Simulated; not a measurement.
# By hand: reaction energy

Consider the reaction energy. Reaction: Al2O3 (corundum) + MgO (rock salt) → MgAl2O4 (spinel). Negative: the products are lower in energy.

MgAl2O4 (spinel, Fd-3m), 14 atoms in the cell. Conventional cell: a = b = c = 8.168 Å, α = β = γ = 90.00°.

Al2O3 (corundum, R-3c), 10 atoms in the cell. Conventional cell: a = 4.808 Å, b = 4.808 Å, c = 13.123 Å, α = 90.00°, β = 90.00°, γ = 120.00°.

MgO (rock salt, Fm-3m), 2 atoms in the cell. Conventional cell: a = b = c = 4.2544 Å, α = β = γ = 90.00°.

Method: PAW, neutral cells at 0 K with nuclei at rest, on structures from PBE. The program runs with its PAW set soft_1. Other levels take these structures. The lattices are those relaxed with PBE, so at other levels the solids can be strained, which adds to the spread. A dispersion term (D3(BJ), or D4 for r2SCAN) was computed beside these levels and is taken off wherever the name lacks it.

Total energies of the cells in eV, at zero smearing width. They compare only within one column; the weights balance every element.

```json
[
 {"cell": "MgAl2O4 (spinel)", "atoms": "14", "weight": "+1", "PBE+D3(BJ)": "-10561.89958", "PBE": "-10558.73901"},
 {"cell": "Al2O3 (corundum)", "atoms": "10", "weight": "−1", "PBE+D3(BJ)": "-5571.95453", "PBE": "-5569.65720"},
 {"cell": "MgO (rock salt)", "atoms": "2", "weight": "−2", "PBE+D3(BJ)": "-2494.70817", "PBE": "-2494.13963"}
]
```

PBE+D3(BJ): (-10561.89958) − (-5571.95453) − 2 × (-2494.70817) = -0.529 eV; dividing by 2 gives -0.26 eV.

PBE: (-10558.73901) − (-5569.65720) − 2 × (-2494.13963) = -0.803 eV; dividing by 2 gives -0.40 eV.

What follows from the PBE+D3(BJ) value: Per mole of the reaction as written, -0.264 eV × 96.485 = -25.5 kJ.
